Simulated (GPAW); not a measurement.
A self-consistent single point of As (P-1, 2 atoms in the cell) with GPAW.

Method: PBEsol, GPAW PAW datasets PBEsol (made by gpaw-setup) (plane waves; GPAW).

```
As
1.0
    1.87741     1.08392     3.70434
   -1.87741     1.08392     3.70434
    0.00000    -2.16785     3.70434
As
2
Direct
  0.21578   0.22546   0.22706
  0.78422   0.77454   0.77294
```

Reference input (self-consistent single point, DFT PBE, plane waves, GPAW PAW datasets PBE (gpaw-data 1.0.1)): mode = pw; ecut = 600 eV; xc = PBE; kpts = 7 7 7; mesh shift (steps) = 0 0 0; occupations.name = fermi-dirac; occupations.width = 0.1 eV; nbands = -10; convergence.density = 1e-05 e/electron; symmetry.symmorphic = false; symmetry.tolerance = 0.0005; maxiter = 120. This run's input differs from it in these lines:

```diff
@@ -13,3 +13,3 @@
 calc = GPAW(mode=PW(600),
-            xc='PBE',
+            xc='PBEsol',
             kpts=(7, 7, 7),
```

Its files differ too (potentials: GPAW PAW datasets PBEsol (made by gpaw-setup)).

Output (repeated stretches shortened):

```
     iter     time        total  log10-change:
                         energy   eigst   dens
iter:   1 --:--:--   -10.186304
iter:   2 --:--:--   -10.184684   -2.99  -1.13
iter:   3 --:--:--   -10.159263   -3.05  -1.15
iter:   4 --:--:--   -10.159332   -4.48  -2.11
iter:   5 --:--:--   -10.158493c  -4.76  -2.20
iter:   6 --:--:--   -10.158494c  -6.43  -2.79
iter:   7 --:--:--   -10.158467c  -6.13  -2.89
iter:   8 --:--:--   -10.158467c  -7.53c -3.51
iter:   9 --:--:--   -10.158468c  -7.76c -3.68
iter:  10 --:--:--   -10.158468c  -8.11c -3.85
iter:  11 --:--:--   -10.158468c  -9.71c -4.98
iter:  12 --:--:--   -10.158468c -10.70c -4.99
iter:  13 --:--:--   -10.158468c -11.32c -5.08c
Converged after 13 iterations.

Dipole moment: (0.000000, 0.000000, -0.000000) |e|*Ang

Energy contributions relative to reference atoms: (reference = -122918.886158)

Kinetic:        +16.780037
Potential:      -16.755904
External:        +0.000000
XC:             -10.158673
Entropy (-ST):   -0.006345
Local:           -0.020755
SIC:             +0.000000
--------------------------
Free energy:    -10.161640
Extrapolated:   -10.158468

Showing only first 2 kpts
 Kpt  Band  Eigenvalues  Occupancy
  0     3      4.25670    2.00000
  0     4      4.53572    2.00000
  0     5      7.52682    0.00001
  0     6      8.84172    0.00000

  1     3      4.12694    2.00000
  1     4      4.31314    2.00000
  1     5      7.94023    0.00000
  1     6      8.84941    0.00000

Fermi level: 6.33878

No gap
No difference between direct/indirect transitions
Energy (eV): -10.158468

Forces in eV/Ang:
  0 As    0.22023    0.17479    0.56367
  1 As   -0.22023   -0.17479   -0.56367

Stress tensor:
     0.002733     0.002773    -0.006230
     0.002773    -0.001728    -0.004899
    -0.006230    -0.004899     0.005804
Stress (GPa, Voigt): [ 0.4379 -0.2769  0.9299 -0.785  -0.9981  0.4442]
```

The run converged in 13 iterations. GPAW prints stress with tension positive. Against the reference run the pressure goes from 2.83 to -0.36 GPa and the largest force goes from 0.705 to 0.630 eV/Å.

The starting cell comes from a database of computed structures (which also holds hypothetical and non-ambient phases and stackings), without a prior relaxation at this level. Its atoms were displaced at random from the sites of space group no. 166.
